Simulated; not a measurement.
Start of a relaxation of Co, three planes-slab on fcc Ir, six planes-slab (a run towards one local minimum of the spacing) (facing atoms over hollows or bridges; layers strained to one cell; started ferromagnetic):

```yaml
crystal:
  lattice:
    - [2.69386, 0.00000, 0.00000]
    - [-1.34693, 2.33295, 0.00000]
    - [0.00000, 0.00000, 35.35400]
  atoms:
    - { symbol: Ir, position: [0.33333, 0.66667, 0.25457] }
    - { symbol: Ir, position: [0.66667, 0.33333, 0.31739] }
    - { symbol: Ir, position: [0.00000, 0.00000, 0.38021] }
    - { symbol: Ir, position: [0.33333, 0.66667, 0.44302] }
    - { symbol: Ir, position: [0.66667, 0.33333, 0.50584] }
    - { symbol: Ir, position: [0.00000, 0.00000, 0.56866] }
    - { symbol: Co, position: [0.66667, 0.33333, 0.63230], spin: 1.7 }
    - { symbol: Co, position: [0.00000, 0.00000, 0.68887], spin: 1.7 }
    - { symbol: Co, position: [0.66667, 0.33333, 0.74544], spin: 1.7 }
```

Method: PBE+D3(BJ) (plane waves to 420 eV, PAW). Scalar-relativistic, without spin–orbit coupling; the geometry lies near a switch of the D3 term's coordination numbers. Its k-point mesh 18×18×1, Fermi–Dirac width 0.05 eV. A dipole correction is on.

Held fixed: the whole cell; x and y of atoms 8, 9 are held; free forces relaxed under 0.012 eV/Å.

What does it relax into, and how much energy is released?

The energy falls by 0.238 eV, and the end has space group P3m1, which the start had and the run cannot lower; the largest move of an atom within the cell is 0.304 Å (Co9).

```yaml
crystal:
  lattice:
    - [2.69386, 0.00000, 0.00000]
    - [-1.34693, 2.33295, 0.00000]
    - [0.00000, 0.00000, 35.35400]
  atoms:
    - { symbol: Ir, position: [0.33333, 0.66667, 0.25770] }
    - { symbol: Ir, position: [0.66667, 0.33333, 0.31979] }
    - { symbol: Ir, position: [0.00000, 0.00000, 0.38248] }
    - { symbol: Ir, position: [0.33333, 0.66667, 0.44568] }
    - { symbol: Ir, position: [0.66667, 0.33333, 0.50853] }
    - { symbol: Ir, position: [0.00000, 0.00000, 0.57177] }
    - { symbol: Co, position: [0.66667, 0.33333, 0.62994], spin: 1.7 }
    - { symbol: Co, position: [0.00000, 0.00000, 0.68357], spin: 1.7 }
    - { symbol: Co, position: [0.66667, 0.33333, 0.73683], spin: 1.7 }
```
